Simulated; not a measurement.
Start from PbSe in the rock salt structure (space group Fm-3m, No. 225).

```
CELL_PARAMETERS angstrom
      0.00000     3.02042     3.02042
      3.02042     0.00000     3.02042
      3.02042     3.02042     0.00000
ATOMIC_POSITIONS crystal
  Pb 0.00000 0.00000 0.00000
  Se 0.50000 0.50000 0.50000
```

Calculations: LDA, scalar-relativistic without spin-orbit coupling.

Before the change:

- Pressure = 0.0 GPa
- Valley order = L along ⟨111⟩ 0.05 eV; a point along ⟨110⟩, about 0.6 Å⁻¹ from Γ 0.94 eV

Now apply this change: the cell is scaled by 1.0250 in all directions; the atoms relax in the strained cell.

Problem. What does the calculation give for the pressure, energy relative to the base, valley order and electron mass after the change?

Solution. The pressure goes from zero to -3.7 GPa; the energy rises by 26 meV/atom; the valley order (the lowest conduction-band minima on the path, energy above the VBM, named in the base's zone) becomes L along ⟨111⟩ 0.29 eV; a point along ⟨110⟩, about 0.6 Å⁻¹ from Γ 1.10 eV (base: L along ⟨111⟩ 0.05 eV; a point along ⟨110⟩, about 0.6 Å⁻¹ from Γ 0.94 eV); the electron mass is 0.11 mₑ along k, 0.11 mₑ across (at L).

With Pb present, leaving out spin-orbit coupling can change the band edges. The levels and masses belong to the bands next to the band gap. Masses are band curvatures over ±0.01 Å⁻¹ around the edge. Along k means along the line from Γ to the band edge. Whether these cells are dynamically stable was not tested. All final runs are without spin polarisation. Gaps under 0.05 eV, about the width of the smearing, are given as zero.
